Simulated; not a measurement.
An input for a four-layer indium slab alone, frozen as in its stack with MoSSe (a close-packed model, not cut from indium's own tetragonal crystal):

Input:
```yaml
crystal:
  lattice:
    - [3.217135494, 0.0, 0.0]
    - [-1.608567747, 2.786121065, 0.0]
    - [0.0, 0.0, 32.291]
  atoms:
    - { symbol: In, position: [0.333333333, 0.666666667, 0.469716239] }
    - { symbol: In, position: [0.666666667, 0.333333333, 0.555774507] }
    - { symbol: In, position: [0.0, 0.0, 0.63861004] }
    - { symbol: In, position: [0.333333333, 0.666666667, 0.724342095] }
  symmetry: { detect: true }
basis:
  ecutwfc: 500
  ecutrho_ratio: 4
  xc_grid: 4
kpoints:
  mp_grid: { grid: [15, 15, 1] }
hamiltonian:
  xc: r2scan
  dispersion: none
  pseudopotentials: { kind: paw }
scf:
  n_extra_bands: 16
  occupations: { method: fermi_dirac, width: 0.05 }
  convergence: { dr2_threshold: 0.000000001 }
output:
  eigenvalues: true
efield:
  axis: 3
  dipole_correction: true
```

All values below come from r2SCAN (plane waves to 500 eV, PAW). Spin–orbit coupling is left out. Its k-point mesh 15×15×1, Fermi–Dirac width 0.05 eV. A dipole correction is on.

**Question.** Write the closing report of this run, without the band table and long remarks, to eight decimals at most.

**Answer.** 
```
SCF converged after 13 iterations
an eigenvalue changed by more than its tolerance at an iteration that met the thresholds in force, so the SCF went on 2 times, its first undamped step at …
Free energy (F): -22446.835442 eV
Harris-Foulkes:  -22446.835442 eV  (|F-HF|=6.18e-11)
Internal energy: -22446.820651 eV  (E = F + TS)
E sigma→0 (E₀):  -22446.828046 eV
Entropy (-TS):   -0.014791 eV (-3.698 meV/atom)
Fermi energy:    1.230495 eV
Dipole field:    D = -0.000131 V/Å  (p = -0.000209 e·Å, saw-weighted, corrected)
Work function:   Φ+ = 3.8880 eV   Φ− = 3.8837 eV
Levels:          The Fermi level and band energies are counted from a zero that moves with the ramp; work functions are not
--- Per-component energies (eV) ---
  E_band       = -593.301552
  E_kinetic    = 966.268826
  E_local      = -69940.309795  (includes V_loc(G=0)·N_el)
  E_nonlocal   = 1466.257399
  E_hartree    = 34273.738533
  E_xc         = -806.309672
  E_vxc        = -431.174965  (∫ρ·V_xc dr)
  E_paw        = -16725.991966  (= ΣΔE_a)
  E_vpaw       = -1232.674343  (= ΣTr[D̂ρ^β])
  E_aug_tail   = 0.000030  (compensation charges beyond the density's cutoff)
  E_vtau       = 30.853013  (kinetic-family band-sum trace: ∫τ·v_τ [+ j·A + Jᵃ·Aᵃ] dr)
  E_efield     = 0.000000  (sawtooth field / dipole correction)
  E_vefield    = 0.000018  (∫n·V_field dr)
  E_ewald      = 28315.663810
  E_core_change = 3.862183  (= ΣΔE_core)
  E_smearing   = -0.014791  (= −TS)
  E_closure    = 0.000000  (closes the sum)
  Σ components = -22446.835442   (vs F -22446.835442, Δ=0.00e0)
```

Cost: very roughly 70 core-seconds.
